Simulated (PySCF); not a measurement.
PySCF 2.14.0, HF/def2-svp, df: Au(OH)(CO) ([O+]#[C-]->[Au][OH]), 5 atoms. The geometry is a generated start, not checked to be a minimum at this level.

| Quantity | Value |
|---|---|
| task | energy |
| method | hf |
| basis | def2-svp |
| two-electron scheme | density fitting |
| mol.max_memory | 3000 MB |
| mf.max_cycle | 100 |
| mf.init_guess | minao (default) |
| mf.DIIS | CDIIS (default) |
| mf.diis_space | 8 (default) |
| mf.conv_tol | 1e-09 (default) |
| effective core potentials | those of the basis set, past Kr |
| basis functions | 79 |

```xyz
5

Au    -0.1086     0.1188     0.0488
O     -0.5199     1.6747    -0.9455
H     -0.0983     1.8087    -1.7902
O      0.4836    -2.2647     1.6478
C      0.2431    -1.3374     1.0391
```

Charge 0 and multiplicity 1 are set for this test and not shown to be the ground state.

One run each on 2 threads, 1 BLAS thread. Values of level_shift (Hartree) tried: 0 (default), 0.1, 0.3, 1.

Task: Which value of level_shift (Hartree) needs the fewest Fock builds, and what happens away from it?

Result: Fewest Fock builds, within one of each other: 0 (default) with 14, 0.1 with 14. The count rises to 27 at 1. All converge to one solution.

```
level_shift (Hartree)  Fock builds            end
---------------------  -----------  -------------
0 (default)                     14  same solution
0.1                             14  same solution
0.3                             16  same solution
1                               27  same solution
```
